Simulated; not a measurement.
# How the band gap of cubic perovskite LaAlO3 (cubic high-temperature phase) moves with the method

No measured gap is used here.

```json
[
 {"level (code)": "LDA+SOC", "value (eV)": "3.40 (indirect)", "cell (Å³/atom)": "11.06"},
 {"level (code)": "BLYP", "value (eV)": "3.70", "cell (Å³/atom)": "11.06"},
 {"level (code)": "PBE+SOC", "value (eV)": "3.49 (indirect)", "cell (Å³/atom)": "11.06"},
 {"level (code)": "RPBE", "value (eV)": "3.56", "cell (Å³/atom)": "11.06"},
 {"level (code)": "PBE-D3(BJ)", "value (eV)": "3.54", "cell (Å³/atom)": "10.85"},
 {"level (code)": "PBE-D4", "value (eV)": "3.54", "cell (Å³/atom)": "10.85"},
 {"level (code)": "rVV10", "value (eV)": "3.48", "cell (Å³/atom)": "11.21"},
 {"level (code)": "r²SCAN+SOC", "value (eV)": "3.97 (indirect)", "cell (Å³/atom)": "11.06"},
 {"level (code)": "r²SCAN-D4", "value (eV)": "4.03", "cell (Å³/atom)": "10.78"},
 {"level (code)": "r²SCAN+rVV10", "value (eV)": "3.99", "cell (Å³/atom)": "10.78"},
 {"level (code)": "B3LYP (VWN-RPA form)", "value (eV)": "5.34", "cell (Å³/atom)": "11.06"},
 {"level (code)": "HSE06+SOC", "value (eV)": "4.81 (indirect)", "cell (Å³/atom)": "11.06"}
]
```

Computed values are for a static lattice. Whether the gap is indirect is noted only in the +SOC rows; the other rows are not thereby direct, and spin–orbit coupling is not what makes this gap indirect. Levels without +SOC have no spin–orbit coupling; where heavier elements are present it shifts gaps, mostly down, and can invert bands.  PBE-D3(BJ), PBE-D4, rVV10, r²SCAN-D4, r²SCAN+rVV10: the gap is read on the k mesh or supercell of the run alone and can be too large. PBE-D3(BJ), PBE-D4, rVV10, r²SCAN-D4, r²SCAN+rVV10: the relaxation could not lower the start's symmetry, so the cell can be a saddle point above a distorted one. Values are at the measured cell; PBE-D3(BJ) at the level's own relaxed cell; PBE-D4 at the level's own relaxed cell; rVV10 at the level's own equilibrium cell; r²SCAN-D4 at the level's own relaxed cell; r²SCAN+rVV10 at the level's own equilibrium cell. Cutoffs and k meshes differ between the levels. The program's density-functional and Hartree–Fock values are scalar-relativistic unless marked +SOC, with PAW data made under PBE.

The program is a quantum-chemistry and plane-wave code.
